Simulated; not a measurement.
# Migration barriers: interstitial Li in zinc-blende ZnSe, charge state +1

System: interstitial Li in zinc-blende ZnSe (charge state +1). Method: PBE, PAW (plane waves to 420 eV).

Settings: 64 host sites, the relaxed PBE lattice, one k-point at (0.250, 0.250, 0.250), smearing 0.01 eV, spin-restricted, no image-charge correction. Energies are static. The charge state is imposed; whether it is stable for some Fermi level was not computed. Sites that were not tried may lie lower.

Barriers: single points on a 2×2×2 k-point mesh shifted by half a step at the bands' geometries.

```tsv
Route	Start site over the lowest site run (eV)	Hop (Å)	Forward barrier (eV)	Backward barrier (eV)	Neighbours at the start	Neighbours at the saddle	Saddle order	Forward, on the band's own sampling (eV)
a direct jump of one Li atom	0.00	2.48	0.41	0.26	3 Se at 2.49, Se at 2.52; 3 Zn at 2.94, 3 Zn at 2.95 Å	2 Se at 2.41, Se at 2.42; 3 Zn at 2.58 Å	not checked, on a symmetry element	0.42
```

Paths come from climbing-image nudged elastic band runs.  A band can be held on a symmetry element, so unchecked saddle points there may be too high.

The whole set of runs took roughly 2.3 core-hours.
